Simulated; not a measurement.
# Cs2NaBiF6: pressure series

The reference is Cs2NaBiF6 (space group Fm-3m, No. 225; a = 9.3522 Å).

Cell and atoms are relaxed at each pressure.

Computed with plane-wave PAW DFT at the PBE level (unnamed code 420 eV), no spin-orbit coupling.

Two rows of this table had their results exchanged by mistake.

```csv
pressure,volume per atom (Å³),shortest distance (Å),band gap
pressure −2 GPa,22.37,2.308,4.93 eV
pressure −1 GPa,20.00,2.284,5.05 eV
pressure 0.3 GPa,20.25,2.287,5.04 eV
pressure 0.7 GPa,21.25,2.298,5.00 eV
pressure 1.5 GPa,19.54,2.278,5.06 eV
pressure 3 GPa,18.84,2.268,5.06 eV
pressure 5 GPa,18.09,2.234,5.05 eV
pressure 7.5 GPa,17.36,2.186,5.04 eV
pressure 10 GPa,16.76,2.148,5.02 eV
```

Q: Which two?

A: The rows for pressure −1 GPa and pressure 0.7 GPa: the volume has to fall steadily with pressure, so 21.25 Å³ belongs to pressure −1 GPa and 20.00 Å³ to pressure 0.7 GPa.

With Bi present, leaving out spin-orbit coupling can change the band edges. Load acts through the strain it causes; cell and atoms are relaxed under it. No phonon test of stability was made. Competing high-pressure phases were not computed.
